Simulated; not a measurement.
```xyz
21
Lattice="5.6851 0.0000 0.0000 -2.8425 4.9234 0.0000 0.0000 0.0000 31.9200" Properties=species:S:1:pos:R:3 pbc="T T T"
Se    -0.9475     4.9234     9.1195
Se     1.8950     3.2823     9.1195
Se    -0.9475     1.6411     9.1195
Mo     0.9475     1.6411    10.7901
Mo     0.9475     4.9234    10.7901
Mo    -1.8950     3.2823    10.7901
Se    -0.9475     4.9234    12.4963
Se     1.8950     3.2823    12.4963
Se    -0.9475     1.6411    12.4963
Zr     1.8950     3.2823    15.2574
Zr     4.7376     1.6411    15.2574
Zr    -0.9475     4.9234    15.2574
Zr     2.8425     1.6411    17.7083
Zr     0.0000     0.0000    17.7083
Zr     0.0000     3.2823    17.7083
Zr     1.8950     3.2823    20.2911
Zr     4.7376     1.6411    20.2911
Zr    -0.9475     4.9234    20.2911
Zr     2.8425     1.6411    22.6673
Zr     0.0000     0.0000    22.6673
Zr     0.0000     3.2823    22.6673
```

Computed with PBE+D3(BJ) (plane waves to 420 eV, PAW). Spin–orbit coupling is left out; the runs are not spin-polarised. Its k-point mesh 9×9×1, Fermi–Dirac width 0.05 eV. A dipole correction is on.

Question: Name the layers and their stacking, and give its binding and band alignment.

Answer: Zr-slab (√3×√3) on MoSe2 (√3×√3), started at parallel, shifted by (1/3,2/3) (MoSe2 trigonal-prismatic (1H); layers strained to one cell); relaxed from a spacing of 2.9 Å with symmetry holding each lowest Zr directly atop a Se, so it need not be a minimum against sliding, and another start can end elsewhere.
- step of the vacuum level across the stack (top less bottom) = -0.26 eV
- in-plane strain of Zr-slab against the same thin slab relaxed alone = +4.2 %
- interaction energy of the frozen layers = -107.2 meV/Å²
- interaction energy without the D3 term at this geometry = -56.1 meV/Å²
- work functions of the lower and upper faces = 4.40 and 4.14 eV
- estimate of the barrier from a rigid shift of the sheet's edges = withheld, since binding this strong or this close can mix the sheet's bands with the metal's
- work function of the free Zr-slab face = 4.14 eV
- electron barrier by the Schottky–Mott rule, from the layers frozen as in the stack = 0.44 eV
